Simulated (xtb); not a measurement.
xtb 6.7.1, GFN1-xTB: Ru(Cp)(CO)2(Et) triplet (C[CH2][Ru+](<-[C-]#[O+])<-[C-]#[O+].c1cc[cH-]c1), charge 0, multiplicity 3, 22 atoms. The geometry is a generated start, not checked to be a minimum at this level.

```yaml
method: GFN1-xTB
"--acc": 1 (default)
"--etemp (K)": 300 (default)
detailed input (--input): "none: ANC optimiser, Lindh (1995) Hessian, microcycle=20, maxdispl=1.0, hlow=0.01 (default)"
basis_functions: 74
valence_electrons: 66
```

```xyz
22

Ru    -0.6167     0.2222     0.2550
C      0.5090    -1.6643    -0.3327
C     -0.8379    -1.7594    -0.7670
C     -1.6638    -1.7914     0.3965
C     -0.8387    -1.6558     1.5278
C      0.5131    -1.5440     1.0750
H      1.3833    -1.7788    -0.9604
H     -1.1566    -2.0363    -1.7643
H     -2.7243    -2.0057     0.4082
H     -1.1513    -1.7597     2.5581
H      1.3886    -1.6104     1.7095
O      0.0248     2.2219     2.3827
C     -0.2252     1.4882     1.5350
O     -2.9887     1.8021    -0.6469
C     -2.0599     1.2195    -0.3058
C      0.5691     1.3349    -1.1457
C      2.0107     1.5230    -0.6936
H      0.1608     2.3204    -1.4012
H      0.5564     0.7315    -2.0645
H      2.4928     0.5756    -0.4551
H      2.0649     2.1711     0.1797
H      2.5897     1.9952    -1.4904
```

Charge 0 and multiplicity 3 are set for this test and not shown to be the ground state. GFN-xTB has no spin term: --uhf 2 sets the occupations alone.

The structure is relaxed from this start with --opt LEVEL for the levels crude, sloppy, loose, lax, normal, tight, vtight, extreme, once each. Up to the end of the extreme run atoms move by at most 0.47 Å along an axis.

Question: Which level is enough to come within 1 meV of the tightest end point?

Answer: vtight: 91 cycles against 140, ending 0.052 meV above.

| level | cycles | energy above the extreme run (meV) | gradient norm (eV/Å) |
|---|---|---|---|
| crude | 8 | 71 | 0.31 |
| sloppy | 17 | 14 | 0.20 |
| loose | 18 | 14 | 0.14 |
| lax | 22 | 12 | 0.066 |
| normal | 25 | 12 | 0.043 |
| tight | 29 | 11 | 0.013 |
| vtight | 91 | 0.052 | 0.0035 |
| extreme | 140 | — | 0.00088 |
